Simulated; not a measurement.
Unnamed-code run on TlBr (Pm-3m, 2 atoms in the cell): self-consistent single point.

Computed with PBEsol, default PAW files made with PBE (plane waves; the unnamed code).

```yaml
crystal:
  lattice:
    - [3.99000, 0.00000, 0.00000]
    - [0.00000, 3.99000, 0.00000]
    - [0.00000, 0.00000, 3.99000]
  atoms:
    - { symbol: Tl, position: [0.00000, 0.00000, 0.00000] }
    - { symbol: Br, position: [0.50000, 0.50000, 0.50000] }
```

Reference input (self-consistent single point, DFT, PBE, plane waves, default PAW files): kpoints.mp_grid.grid = 8 8 8; hamiltonian.xc = pbe; hamiltonian.pseudopotentials = {kind: paw} (the program's default PAW files); scf.occupations.method = fermi_dirac; scf.occupations.width = 0.02 eV. This run's input differs from it in these lines:

Unnamed-code input:
```diff
@@ -12,3 +12,3 @@
 hamiltonian:
-  xc: pbe
+  xc: pbesol
   pseudopotentials: { kind: paw }
```

Output, abridged:

```
SCF iter   1: F=—  HF=-14033.685702 eV  |F-HF|=—  |Δ(HF+E_count)|=         —  Δρ=2.42e-3  dr2=6.47e-3  ethr=1.77e-3  ⟨swp⟩=6.8  Hψ=2841  notcnv=0
all-band conjugate gradients solve this SCF's bands
preconditioner: auto → Resta (q_TF=auto, 2.250 Å⁻¹)
SCF iter   2: F=—  HF=-14033.682592 eV  |F-HF|=—  |Δ(HF+E_count)|=   3.11e-3  Δρ=1.39e-3  dr2=2.35e-3  ethr=3.23e-5  ⟨swp⟩=2.2  Hψ=1221  notcnv=0
SCF iter   3: F=—  HF=-14033.682247 eV  |F-HF|=—  |Δ(HF+E_count)|=   3.45e-4  Δρ=6.27e-4  dr2=3.89e-4  ethr=1.17e-5  ⟨swp⟩=2.0  Hψ=980  notcnv=0
SCF iter   4: F=—  HF=-14033.682123 eV  |F-HF|=—  |Δ(HF+E_count)|=   1.24e-4  Δρ=1.32e-4  dr2=8.16e-6  ethr=1.95e-6  ⟨swp⟩=2.0  Hψ=839  notcnv=0
SCF iter   5: F=—  HF=-14033.682123 eV  |F-HF|=—  |Δ(HF+E_count)|=   1.07e-7  Δρ=3.96e-5  dr2=1.90e-6  ethr=4.08e-8  ⟨swp⟩=2.0  Hψ=840  notcnv=0
SCF iter   6: F=-14033.682123 eV  HF=-14033.682123 eV  |F-HF|=4.96e-9  |Δ(HF+E_count)|=   2.07e-7  Δρ=6.23e-6  dr2=3.64e-8  ethr=5.00e-10  ⟨swp⟩=4.0  Hψ=1990  notcnv=0
SCF 1 converged in 6 iterations: F = -14033.682123 eV  dr2 = 3.64e-8
Free energy (F): -14033.682123 eV
Internal energy: -14033.682123 eV  (E = F + TS)
E sigma→0 (E₀):  -14033.682123 eV
Fermi energy:    5.789750 eV
--- Forces (eV/Å), atoms counted from 1 ---
  atom   1  Tl    -0.00000000    -0.00000000    -0.00000000
  atom   2  Br     0.00000000     0.00000000     0.00000000
--- Stress (GPa, compression-positive) ---
       -1.332467       0.000000       0.000000
        0.000000      -1.332467       0.000000
        0.000000      -0.000000      -1.332467
  P = ⅓ Tr σ = -1.3325 GPa (-13.325 kbar)
  The stress holds the Pulay correction. Without it, at fixed plane waves, as pw.x and ABINIT print it: P = -1.3570 GPa
```

The run converged in 6 iterations. Against the reference run the pressure goes from 1.04 to -1.33 GPa and the gap on the mesh goes from 1.876 to 1.750 eV.

The starting cell has typed, rounded lattice constants, without a prior relaxation at this level. Spin-orbit coupling is off. The unnamed code's pressure includes its estimate of the finite-basis (Pulay) stress.
